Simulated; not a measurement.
LaN (model structure, started from the HgO type, Fm-3m, No. 225, 6 atoms in the cell), treated with r²SCAN (plane waves, PAW).

Excerpt of the program's output:

```
WARN at least one further symmetry operation maps every atom of the structure, as the run holds it, onto an atom to within 3.35e-5 (fractional), and is not …
WARN output.stress: scf.convergence.dr2_threshold = 1.6e-8 eV (the default of a walk held to its f_tol) is looser than the 6e-10 eV advised for a printed …
Relaxation: its limit of steps is 80 (relax.max_steps)
Crystal: 6 atoms, lattice volume = 109.740 Å³
Basis set: ecut = 560 eV, 3245 PW (Γ), exchange–correlation on 90×90×216 points (27 copies of the dense FFT grid, shifted against one another)
Bands: 30, of which v1, the nominal top of the filled ones, is band 24 counted from 1 (23 counted from 0)
Symmetry: 6 space group operations
Space group: P3121 (ITA 152), of the structure as read, at distance tolerance 4.8e-5 Å
k-points: 69 of 576 (time reversal used)
Functional: x = r2scan, c = r2scan; τ floored in thin density (d = 2e-4 eV/Å³)
SCF iter   1: F=—  HF=-19957.411376 eV  |F-HF|=—  |Δ(HF+E_count)|=         —  Δρ=1.45e-2  dr2=3.86e-1  dr2_τ=2.37e-1
SCF iter   2: F=—  HF=-19957.571522 eV  |F-HF|=—  |Δ(HF+E_count)|=   1.60e-1  Δρ=7.15e-3  dr2=2.67e-2  dr2_τ=1.59e-2
  ...
SCF 1 converged in 7 iterations: F = -19957.569231 eV  dr2 = 1.50e-8
Crystal: 6 atoms, lattice volume = 109.740 Å³
Initial density: handed on by an earlier stage of this run
SCF 2 converged in 2 iterations: F = -19957.569231 eV  dr2 = 3.40e-9
relax step   2: F+E_penalty+E_count = -19957.56923109 eV  Δ(F+E_penalty+E_count) = -5.017e-9 eV  max|allowed force component| = 1.388e-4 eV/Å  Δτ_max = 0.0000 Å  (2 SCF iters, accepted)
Crystal: 6 atoms, lattice volume = 109.740 Å³
SCF iter   1: F=—  HF=-19957.569231 eV  |F-HF|=—  |Δ(HF+E_count)|=         —  Δρ=2.18e-6  dr2=3.40e-9  dr2_τ=4.10e-10
SCF iter   2: F=-19957.569231 eV  HF=-19957.569231 eV  |F-HF|=7.17e-10  |Δ(HF+E_count)|=   1.21e-9  Δρ=1.18e-6  dr2=1.48e-9  dr2_τ=7.47e-11
SCF 3 converged in 2 iterations: F = -19957.569231 eV  dr2 = 1.48e-9
SCF converged after 2 iterations
Free energy (F): -19957.569231 eV
Internal energy: -19957.569218 eV  (E = F + TS)
E sigma→0 (E₀):  -19957.569225 eV
Fermi energy:    12.011284 eV
--- Forces (eV/Å), atoms counted from 1 ---
  atom   1  La    -0.00006938    -0.00012016     0.00000000
  atom   2  La     0.00013875    -0.00000000     0.00000000
  atom   3  La    -0.00006938     0.00012016    -0.00000000
  atom   4  N     -0.00003491    -0.00006047    -0.00000000
  atom   5  N      0.00006983    -0.00000000    -0.00000000
  atom   6  N     -0.00003491     0.00006047     0.00000000
--- Stress (GPa, compression-positive) ---
        2.772718       0.000000      -0.000000
        0.000000       2.772718      -0.000000
       -0.000000      -0.000000       2.773016
  P = ⅓ Tr σ = 2.7728 GPa (27.728 kbar)
```

Q: Write an input file that could have produced this run (the log leaves some choices open).

A: One answer among several that fit: 
Input:
```yaml
crystal:
  lattice:
    - [3.7261051122, -0.0000002566, 0.0]
    - [-1.8630523339, 3.2269018126, 0.0]
    - [0.0, 0.0, 9.1269005869]
  atoms:
    - { symbol: La, position: [0.3333500858, 0.3333500858, 0.5] }
    - { symbol: La, position: [0.6666499142, 0.0, 0.8333333333] }
    - { symbol: La, position: [0.0, 0.6666499142, 0.1666666667] }
    - { symbol: N, position: [0.3333429342, 0.3333429342, 0.0] }
    - { symbol: N, position: [0.6666570658, 0.0, 0.3333333333] }
    - { symbol: N, position: [0.0, 0.6666570658, 0.6666666667] }
basis:
  ecutwfc: 560
  ecutrho_ratio: 4
  xc_grid: 3
kpoints:
  mp_grid: { grid: [12, 12, 4] }
hamiltonian:
  xc: r2scan
  dispersion: none
  pseudopotentials: { kind: paw }
scf:
  occupations: { method: fermi_dirac, width: 0.01 }
output:
  forces: true
  stress: true
  eigenvalues: true
relax:
  f_tol: 0.004
  escape_saddle: false
  max_steps: 80
```

The cell is one volume of an energy–volume scan, off the minimum.

The PAW data were made under PBE.

The result took around 50 core-seconds (rough).

A model structure was made by putting elements into a prototype or built by hand; here it ended with the formula and space group of a phase in our tables.
